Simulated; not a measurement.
**bcc Mo (1 1 0) on Si0.75Ge0.25, ordered (0 0 1), P on 4 of 4 substrate sites at each interface (film strained to the substrate, started from cuts of the bulks and a machine-learned relaxation; slabs Ge10Si26P8 and Mo45, which can lie off the formulas)**

A periodic stack without vacuum, bcc Mo (1 1 0) on Si0.75Ge0.25, ordered (0 0 1), P on 4 of 4 substrate sites at each interface (film strained to the substrate, started from cuts of the bulks and a machine-learned relaxation; slabs Ge10Si26P8 and Mo45, which can lie off the formulas): substrate slab Ge10Si26P8, film Mo45, surface cells [[-1, 1], [-1, -1]] and [[-4, -1], [-3, -3]], film strained by -4.7 and +1.1 %, outermost planes Si/Si and Mo/Mo as cut, which need not be the usual terminations and can put a slab off its formula.

The start was prepared with a machine-learned potential, and the result is one local minimum, with the in-plane cell held and forces under 0.04 eV/Å; the film can end far from its bulk form.

The numbers are results of PBE (plane waves to 420 eV, PAW), not measurements. Spin–orbit coupling is left out; the runs are not spin-polarised; PBE gaps are too small against experiment. Its k-point mesh 4×4×1, Fermi–Dirac width 0.05 eV.

```
Quantity                                                                                   Result
--------------------------------------------------------------------------------  ---------------
interface area                                                                            61.2 Å²
period                                                                                    26.00 Å
heights between the nearest atoms of the two slabs at the two interfaces          1.55 and 1.44 Å
Mo–P contacts across the interfaces within 1.22 times the sum of covalent radii   27, mean 2.53 Å
Ge–Mo contacts across the interfaces within 1.22 times the sum of covalent radii   7, mean 2.94 Å
Mo–Si contacts across the interfaces within 1.22 times the sum of covalent radii   4, mean 2.87 Å
hole barrier (PBE)                                                                        0.23 eV
electron barrier (PBE)                                                                    0.15 eV
```

```xyz
89
Lattice="7.8244 0.0001 0.0133 0.0003 7.8241 -0.0825 -1.9092 -2.2436 26.0186" Properties=species:S:1:pos:R:3 pbc="T T T"
Ge     4.0137     3.9500     4.7386
Ge     0.4321    -0.1082     4.7735
Si     3.9521    -0.0102     4.8354
Si     0.3397     3.8172     4.7813
P      4.3642     0.6991     1.0291
P      0.0829     6.7618     1.0939
P      4.7296     4.5822     1.0710
P     -0.3835     2.1779     0.9169
Ge     5.8503     1.8889     2.5769
Ge     2.2248     5.6073     1.5539
Si     2.0894     1.8831     1.5430
Si     6.0997     5.9888     2.2152
Si     6.0568    -0.1019     3.8407
Si     2.1206     3.7398     3.1719
Si     2.2650    -0.0707     3.0506
Si     6.1503     4.0528     3.5991
Ge     4.1445     3.9303    10.3193
Ge     0.1870     0.0414    10.3353
Si     4.1394     0.0431    10.3574
Si     0.1861     3.8906    10.2793
Si     4.0450     1.9595     6.1462
Si     0.2944     5.7816     6.1395
Si     4.0570     5.9016     6.1623
Si     0.2743     1.8927     6.1538
Ge     6.0581     1.9368     7.5149
Ge     2.1770     5.8473     7.6507
Si     2.1553     1.9512     7.5588
Si     6.0964     5.8665     7.4281
Si     6.0462    -0.0453     8.9265
Si     2.1481     3.8231     8.9684
Si     2.1985     0.0857     8.9994
Si     6.0987     3.9744     8.8650
Si     4.4206     1.9717    11.7499
Si     0.1894     5.8524    11.5957
Si     3.7877     5.9584    11.6513
Si     0.1877     2.0136    11.7521
Ge     6.3033     1.9555    13.5695
Ge     1.8542     6.0511    13.4169
Si     2.3221     2.0995    12.7423
Si     5.8978     5.8070    12.5713
P      5.7390    -0.6257    14.3729
P      2.4738     3.8288    14.1974
P      2.7566     0.7269    14.4729
P      5.7391     4.2878    14.2243
Mo    -1.0492     3.1954    16.1244
Mo     4.0830     4.1524    15.9913
Mo    -1.1008     0.6774    16.0861
Mo     4.1099     1.5888    16.2727
Mo    -1.1250     5.8113    16.1011
Mo     1.5233     2.3886    16.1279
Mo     4.0749    -1.0196    16.1030
Mo     1.3822    -0.2744    16.1305
Mo     1.4384     5.0264    16.0917
Mo     5.3843     5.0368    18.3348
Mo     2.7794     5.8743    18.3058
Mo     5.4306     2.4402    18.3989
Mo     2.7705     3.2843    18.3807
Mo     5.3837    -0.1986    18.3992
Mo     0.1870     4.1462    18.3441
Mo     2.7902     0.6728    18.4165
Mo     0.1939     1.5225    18.3947
Mo     0.1569    -1.0611    18.4403
Mo     4.0866    -1.0405    20.6950
Mo     1.4866    -0.1946    20.6748
Mo     4.0898     4.1795    20.6496
Mo     1.4887     5.0325    20.6224
Mo     4.0806     1.5658    20.6687
Mo    -1.1305     5.9150    20.5870
Mo     1.4847     2.4304    20.6489
Mo    -1.1453     3.3168    20.6289
Mo    -1.1333     0.7160    20.6740
Mo     2.7858     0.7217    22.9563
Mo     0.1907     1.5940    22.8637
Mo     2.7738    -1.9024    22.9719
Mo     0.1806    -1.0092    22.9421
Mo     2.7973     3.3196    22.9451
Mo     5.4184    -0.1485    22.9202
Mo     0.1362     4.2089    22.8783
Mo     5.3830     5.0820    22.9470
Mo     5.3509     2.4907    22.9799
Mo     1.4492     2.5152    25.1477
Mo    -1.1066     3.3253    25.1144
Mo     1.4007    -0.1217    25.2485
Mo    -1.0864     0.7957    25.0974
Mo     1.4213     5.0924    25.0518
Mo     4.1126     1.5306    25.2022
Mo    -1.2201    -1.8435    25.3155
Mo     4.0019    -1.0289    25.1813
Mo     4.0622     4.1603    25.4635
```
